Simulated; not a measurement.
Start of a relaxation of LaB6 (0 0 1) on rock-salt MgO (0 0 1) (film strained to the substrate, started from cuts of the bulks and a machine-learned relaxation; slabs Mg16O16 and La2B16, which can lie off the formulas), prepared with a machine-learned potential:

```
CELL_PARAMETERS angstrom
      4.25362     0.00000    -0.01329
      0.00000     4.25362    -0.01060
     -0.43929     0.28675    28.26642
ATOMIC_POSITIONS crystal
  Mg 0.99376 0.97770 0.12249
  Mg 0.49536 0.47691 0.12266
  Mg 0.47887 0.97868 0.04674
  Mg 0.98491 0.48206 0.04528
  Mg 0.01530 0.97016 0.27319
  Mg 0.51544 0.47011 0.27321
  Mg 0.50506 0.97369 0.19803
  Mg 0.00550 0.47393 0.19795
  Mg 0.03400 0.96249 0.42371
  Mg 0.53383 0.46286 0.42374
  Mg 0.52484 0.96641 0.34853
  Mg 0.02482 0.46634 0.34850
  Mg 0.05292 0.95406 0.57555
  Mg 0.55079 0.45966 0.57610
  Mg 0.54305 0.95999 0.49948
  Mg 0.04240 0.45856 0.49900
  O  0.49406 0.97668 0.12390
  O  0.99548 0.47754 0.12380
  O  0.98116 0.98149 0.04896
  O  0.48445 0.47878 0.04907
  O  0.51520 0.97007 0.27338
  O  0.01532 0.47011 0.27337
  O  0.00507 0.97384 0.19856
  O  0.50546 0.47364 0.19858
  O  0.53386 0.96290 0.42303
  O  0.03374 0.46253 0.42302
  O  0.02468 0.96634 0.34819
  O  0.52468 0.46643 0.34820
  O  0.55259 0.95846 0.57292
  O  0.05035 0.45408 0.57249
  O  0.04283 0.95867 0.49774
  O  0.54218 0.46004 0.49784
  La 0.64793 0.10955 0.73499
  B  0.13985 0.31195 0.66881
  B  0.14019 0.91647 0.66887
  B  0.44328 0.61232 0.66865
  B  0.83746 0.61234 0.66893
  B  0.14638 0.61219 0.70965
  B  0.15576 0.61115 0.76889
  La 0.67988 0.10841 0.88766
  B  0.16163 0.31043 0.81152
  B  0.16158 0.90788 0.81142
  B  0.46024 0.60893 0.81141
  B  0.86304 0.60897 0.81159
  B  0.16746 0.60758 0.85403
  B  0.18205 0.60728 0.91327
  B  0.18941 0.30318 0.95404
  B  0.19065 0.90885 0.95418
  B  0.49094 0.60573 0.95407
  B  0.88640 0.60544 0.95409
```

All values below come from PBE (plane waves to 420 eV, PAW). Spin–orbit coupling is left out; the runs are not spin-polarised. Its k-point mesh 6×6×1, Fermi–Dirac width 0.05 eV.

Held fixed: cell quantities a, b, gamma; free forces relaxed under 0.04 eV/Å.

Question: What does it relax into, and how much energy is released?

Answer: The energy falls by 0.686 eV, and the end has space group P1.

```
CELL_PARAMETERS angstrom
      4.25359     0.00015     0.02216
      0.00002     4.25356    -0.02530
     -0.20123     0.19104    29.06542
ATOMIC_POSITIONS crystal
  Mg 0.98235 0.93107 0.12766
  Mg 0.48232 0.43109 0.12767
  Mg 0.48108 0.93101 0.05453
  Mg 0.98169 0.43163 0.05451
  Mg 0.98429 0.93055 0.27423
  Mg 0.48428 0.43057 0.27423
  Mg 0.48336 0.93087 0.20097
  Mg 0.98328 0.43080 0.20097
  Mg 0.98603 0.92997 0.42076
  Mg 0.48609 0.42992 0.42076
  Mg 0.48520 0.93026 0.34750
  Mg 0.98521 0.43027 0.34750
  Mg 0.98787 0.92894 0.56720
  Mg 0.48719 0.42961 0.56713
  Mg 0.48683 0.92963 0.49410
  Mg 0.98681 0.42961 0.49406
  O  0.48240 0.93113 0.12782
  O  0.98227 0.43101 0.12782
  O  0.98103 0.93163 0.05435
  O  0.48170 0.43096 0.05434
  O  0.48429 0.93057 0.27423
  O  0.98427 0.43055 0.27423
  O  0.98336 0.93079 0.20101
  O  0.48328 0.43087 0.20101
  O  0.48602 0.92992 0.42069
  O  0.98608 0.42998 0.42069
  O  0.98519 0.93027 0.34746
  O  0.48521 0.43026 0.34746
  O  0.48787 0.92965 0.56732
  O  0.98718 0.42896 0.56739
  O  0.98675 0.92968 0.49387
  O  0.48687 0.42956 0.49386
  La 0.72432 0.17784 0.73011
  B  0.23895 0.37513 0.67067
  B  0.20921 0.98079 0.67075
  B  0.52637 0.66397 0.67072
  B  0.92065 0.69347 0.67072
  B  0.22375 0.67750 0.71160
  B  0.22378 0.67656 0.76903
  La 0.72446 0.17617 0.89258
  B  0.22406 0.37842 0.81146
  B  0.22407 0.97430 0.81145
  B  0.52210 0.67636 0.81146
  B  0.92615 0.67635 0.81144
  B  0.22453 0.67616 0.85387
  B  0.22506 0.67610 0.91130
  B  0.20958 0.37300 0.95219
  B  0.24066 0.97868 0.95221
  B  0.52822 0.69126 0.95219
  B  0.92254 0.66025 0.95221
```
